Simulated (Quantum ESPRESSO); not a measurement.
**What a tighter setting buys: K_POINTS, SiO₂ (Pbcn, 36 atoms in the cell)**

Cell: a = 8.5296 Å, b = 10.2482 Å, c = 4.7533 Å, α = 90.00°, β = 90.00°, γ = 90.00°.

Method: PBEsol, GBRV 1.5 ultrasoft (PBESOL) pseudopotentials (plane waves; Quantum ESPRESSO).

Base settings: ecutwfc = 40 Ry; ecutrho = 200 Ry; occupations = fixed; potentials = {Si: si_pbesol_v1.uspp.F.UPF, O: o_pbesol_v1.2.uspp.F.UPF}; K_POINTS = automatic 2 2 3 0 0 0; nbnd = 100; conv_thr = 1e-08 Ry; mixing_beta = 0.5.

Misses are taken against the tightest run, automatic 4 3 7 0 0 0, which need not be fully converged itself. The energy is the free energy per atom.

The count of work is k-points × plane waves × bands × iterations; it is no time, and leaves out set-up, grids and terms that scale otherwise. Core times come from one kind of shared machine and are given to one figure; runs under 30 s give none.

The starting cell comes from a database of computed structures (which also holds hypothetical and non-ambient phases and stackings), without a prior relaxation at this level. Its lattice was rescaled by a random factor within 2.5 % of one. In the base run, with a pressure of about 16 GPa the cell is away from its equilibrium volume at this level. In the base run, forces exceed 1 eV/Å.

The runs (K_POINTS): automatic 1 1 1 0 0 0 | automatic 1 1 2 0 0 0 | automatic 2 1 2 0 0 0 | automatic 2 2 3 0 0 0 | automatic 2 2 4 0 0 0 | automatic 3 3 5 0 0 0 | automatic 4 3 7 0 0 0.

Question: Which is the coarsest setting among those run that, with all tighter ones, holds the energy within 10 meV/atom of the reference, and what does it save?

Answer: automatic 1 1 2 0 0 0, off by 1.1 meV/atom; it needs 0.083 of the reference's count of work and about 0.1 of the reference's time.

```csv
K_POINTS,energy less reference (meV/atom),largest difference in the force on any atom (eV/Å),count of work / reference,core time / reference (rough)
automatic 1 1 1 0 0 0,20.05,1.078,0.042,0.09
automatic 1 1 2 0 0 0,1.13,0.010,0.083,0.1
automatic 2 1 2 0 0 0,0.60,0.012,0.17,0.2
automatic 2 2 3 0 0 0,0.01,0.000,0.33,0.4
automatic 2 2 4 0 0 0,0.00,0.000,0.50,0.6
automatic 3 3 5 0 0 0,0.00,0.000,0.50,0.6
automatic 4 3 7 0 0 0,0.00,0.000,1.0,1
```
